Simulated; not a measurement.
## Step by step: formation energy of BeS (P6₃/mmc) from the elements

This concerns the formation energy of BeS (P6₃/mmc) from the elements. Reaction: S (Fddd) + Be (hcp) → BeS (P6₃/mmc). A negative value means that the right-hand side lies lower. The value is per atom of the solid.

BeS (P6₃/mmc), 4 atoms in the cell; this is a hypothetical structure built by hand, with flat honeycomb layers as in hexagonal BN, each Be above an S of the next layer. It isn't the NiAs type, which has the same space group, nor the zinc-blende structure that BeS takes at ambient conditions. Conventional cell: a = 3.464 Å, b = 3.464 Å, c = 6.069 Å, α = 90.00°, β = 90.00°, γ = 120.00°.

Setting: static, neutral cells (PAW) whose structures rest at the PBE+D3(BJ) level. The program runs with its default PAW set. Other levels take these structures. The lattices are those relaxed with PBE+D3(BJ), so at other levels the solids can be strained. Larger cells are relaxed from a start prepared with the learned potential CHGNet, on a coarser mesh till forces fall under 0.03 eV/Å, which some starts already meet.

Total energies of the cells in eV, at zero smearing width. They compare only within one column; the weights balance every element.

```csv
cell,atoms,weight,r2SCAN+D4
BeS (P6₃/mmc),4,+16,-2002.66612
S (Fddd),32,−1,-28989.14945
Be (hcp),2,−16,-186.74548
```

r2SCAN+D4: 16 × (-2002.66612) − (-28989.14945) − 16 × (-186.74548) = -65.581 eV; dividing by 64 atoms gives -1.02 eV/atom.

What follows from the r2SCAN+D4 value: A formula unit of BeS has 2 atoms, so in this hypothetical layered structure it forms with -1.0247 × 2 = -2.049 eV, or -197.7 kJ/mol at 96.485 kJ/mol per eV.
